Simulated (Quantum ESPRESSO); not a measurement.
A working Quantum ESPRESSO input for the (001) slab of Ge (cut from a parent of space group no. 227; 8 atoms in the cell) (DFT, PBE, plane waves, PSlibrary ultrasoft (PBE) pseudopotentials):

```fortran
&CONTROL
    calculation = 'scf',
    prefix = 'Ge',
    outdir = './out',
    pseudo_dir = './',
    tprnfor = .true.,
    tefield = .true.,
    dipfield = .true.,
/
&SYSTEM
    ibrav = 0,
    nat = 8,
    ntyp = 1,
    ecutwfc = 30,
    ecutrho = 180,
    occupations = 'smearing',
    smearing = 'fermi-dirac',
    degauss = 0.0073499,
    edir = 3,
    emaxpos = 0.970,
    eopreg = 0.05,
    eamp = 0.0,
/
&ELECTRONS
    conv_thr = 1.0d-10,
    mixing_beta = 0.4,
/
ATOMIC_SPECIES
Ge    72.6300  Ge.pbe-n-rrkjus_psl.1.0.0.UPF
CELL_PARAMETERS {angstrom}
   4.0127250000     0.0000000000     0.0000000000
  -4.0127250000     4.0127250000     0.0000000000
   0.0000000000     0.0000000000    23.9310000000
ATOMIC_POSITIONS {bohr}
Ge   -3.7914756317    3.7914756317   15.9090570182
Ge    0.0000000000    3.7914756317   13.2280997817
Ge    0.0000000000    0.0000000000   21.2711523835
Ge    3.7914756317    0.0000000000   18.5901951469
Ge   -3.7914756317    3.7914756317   26.6330216336
Ge    0.0000000000    3.7914756317   23.9521096201
Ge    0.0000000000    0.0000000000   31.9949361068
Ge    3.7914756317    0.0000000000   29.3139788702
K_POINTS {automatic}
9 9 1  0 0 0
```

The run converged in 17 iterations: free energy E − TS -1279.9747 eV; Fermi level (on the code's own zero) -0.13 eV; largest force (vector length) 0.506 eV/Å. Each of these slips is then made, one at a time:

(1)
```diff
-&ELECTRONS
-    conv_thr = 1.0d-10,
-    mixing_beta = 0.4,
-/
```

(2)
```diff
-    smearing = 'fermi-dirac',
+    smearing = 'marzari',
```

**Question.** How does each altered input end?

**Answer.** 
(1) A required namelist left out. The program stopped before any SCF iteration.
```
Error in routine  read_namelists (1):
bad line in namelist &electrons: "9 9 1  0 0 0" (error could be in the previous line)
```

(2) A value that the program does not know. The program stopped before any SCF iteration.
```
Error in routine  set_occupations (1):
smearing marzari unknown
```

The starting cell comes from a database of computed structures (which also holds hypothetical and non-ambient phases and stackings), without a prior relaxation at this level. The slab is cut from that crystal, and its faces are unrelaxed. Spin polarisation is off, though cut faces can carry moments; the slab shows no gap.

Left out of this page: 3 runs of the series outside the window shown, repeating another row's setting, or not comparable.
